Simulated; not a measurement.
The parent structure is BN in the h-BN type structure (space group P6_3/mmc, No. 194; a = 2.500 Å, c = 6.412 Å; layered, stacked along the Cartesian z axis).

One thing is altered: cell and atoms relaxed at a pressure of 1.8 GPa.

Levels (PAW): PBEsol-D3(BJ) (420 eV, without spin-orbit coupling); HSE06 (420 eV, without spin-orbit coupling).

The geometry is relaxed with PBEsol-D3(BJ).

| Property | Value |
|---|---|
| PBEsol-D3(BJ) band gap | 4.00 eV |

With HSE06 at the same geometry, the band gap grows by 1.43 eV to 5.43 eV.

Single points use the geometry relaxed with PBEsol-D3(BJ). HSE06 was sampled on its mesh, a few special points and the semilocal edge points, so its gap is an upper bound. Load acts through the strain it causes; cell and atoms are relaxed under it. Stability against distortions to lower symmetry was not tested. No dispersion term is included in some or all runs, though the crystal is layered or molecular.
